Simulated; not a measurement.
## Evanescent states of AlAs (F-43m, zinc blende, 2 atoms a cell, 22.9 Å³ an atom) along the normal of (111)

These are r2SCAN (plane waves, PAW) values and carry that method's errors.

No gap correction and no spin-orbit coupling; mid-gap is the computed energy nearest the middle.

Energies count from the valence-band top; κ is the least over a 12×12 mesh across the current.

```tsv
E (eV)	κ (1/Å)	where
0.05	0.036	Γ
0.15	0.062	Γ
0.25	0.078	Γ
0.35	0.091	Γ
0.45	(withheld)	Γ
0.55	0.109	Γ
0.65	(withheld)	Γ
0.75	(withheld)	Γ
0.85	(withheld)	Γ
0.95	(withheld)	Γ
1.05	(withheld)	Γ
1.15	(withheld)	Γ
1.25	(withheld)	Γ
1.35	0.137	Γ
1.45	0.137	Γ
1.55	0.134	off Γ
1.65	0.109	off Γ
1.75	0.070	off Γ
```

Problem. What belongs in the gaps?

Solution. 
- 0.45, κ (1/Å): 0.101
- 0.65, κ (1/Å): 0.116
- 0.75, κ (1/Å): 0.122
- 0.85, κ (1/Å): 0.126
- 0.95, κ (1/Å): 0.130
- 1.05, κ (1/Å): 0.133
- 1.15, κ (1/Å): 0.135
- 1.25, κ (1/Å): 0.136
